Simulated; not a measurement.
Defect migration in tetragonal SrTiO3: interstitial Ag, charge state +1. These are PBE, PAW (plane waves to 420 eV) values and carry that method's errors.

80-site cell at the relaxed PBE lattice, one k-point at (0.250, 0.250, 0.250), smearing 0.01 eV, spin-restricted, no finite-size correction. Static, classical nuclei. The charge state is imposed; whether it is stable for some Fermi level was not computed. Sites that were not tried may lie lower.

Barriers: single points on a 2×2×2 k-point mesh shifted by half a step at the bands' geometries.

The step: a concerted move, in which Ag travels most. Atoms about the jump, Cartesian Å from the middle of the jump, before and after:

```csv
atom,x0,y0,z0,x1,y1,z1
Ag1,-0.54,0.60,-0.93,0.54,-0.60,0.93
O2,-0.63,0.59,1.29,-0.83,0.97,0.89
O3,2.14,0.44,0.96,2.37,0.76,1.03
O4,1.05,2.09,-1.02,0.94,2.15,-0.93
Sr5,1.28,-1.26,-0.94,1.01,-0.90,-1.51
O6,-0.45,-2.16,0.88,-0.74,-2.36,1.02
O7,-2.13,-0.96,-1.02,-2.08,-0.84,-0.91
Ti8,0.87,2.04,1.08,0.81,2.11,0.93
Ti9,-1.97,-0.80,1.09,-2.12,-0.79,0.95
O10,-0.51,0.47,-3.24,-0.50,0.59,-2.80
Sr11,-2.37,2.42,-1.01,-1.94,1.99,-1.08
Sr12,0.86,-0.81,2.97,0.95,-0.83,3.43
O13,2.35,-2.36,0.98,2.25,-2.15,1.26
Ti14,0.87,2.05,-2.95,0.84,2.05,-3.02
O15,0.88,2.06,2.95,0.77,1.88,3.01
Ti16,-1.96,-0.77,-2.95,-1.97,-0.79,-3.03
O17,-0.52,3.36,0.88,-0.46,3.53,1.10
Ti18,3.66,-0.78,1.06,3.63,-0.78,0.94
O19,2.29,0.59,-3.00,2.29,0.62,-2.91
O20,3.67,-0.85,-1.02,3.53,-0.90,-0.93
Ti21,0.85,-3.60,1.06,0.81,-3.60,0.93
O22,-2.01,-0.99,2.95,-1.77,-0.69,3.00
O23,-0.59,-2.31,-2.91,-0.52,-2.19,-2.90
O24,-3.40,0.49,1.00,-3.44,0.56,1.13
```

Task: Predict the transition state.

Result: 
```csv
atom,x,y,z
Ag1,0.09,0.13,0.01
O2,-1.26,0.98,1.28
O3,2.10,0.49,1.09
O4,0.94,2.06,-0.95
Sr5,1.24,-1.27,-1.56
O6,-0.43,-2.06,0.95
O7,-2.03,-0.76,-0.95
Ti8,0.92,2.25,1.16
Ti9,-2.15,-0.70,1.15
O10,-0.45,0.47,-2.94
Sr11,-2.03,2.12,-0.93
Sr12,0.86,-0.80,2.96
O13,2.32,-2.30,1.08
Ti14,0.86,2.02,-2.86
O15,0.80,2.02,2.99
Ti16,-1.91,-0.74,-2.86
O17,-0.35,3.58,0.96
Ti18,3.62,-0.72,0.90
O19,2.30,0.56,-3.00
O20,3.59,-0.91,-1.00
Ti21,0.85,-3.48,0.90
O22,-1.99,-0.93,3.01
O23,-0.56,-2.31,-2.93
O24,-3.72,0.29,1.04
```
It lies 1.27 eV above the start and 0.74 eV above the end. The check of the saddle point's order was inconclusive.
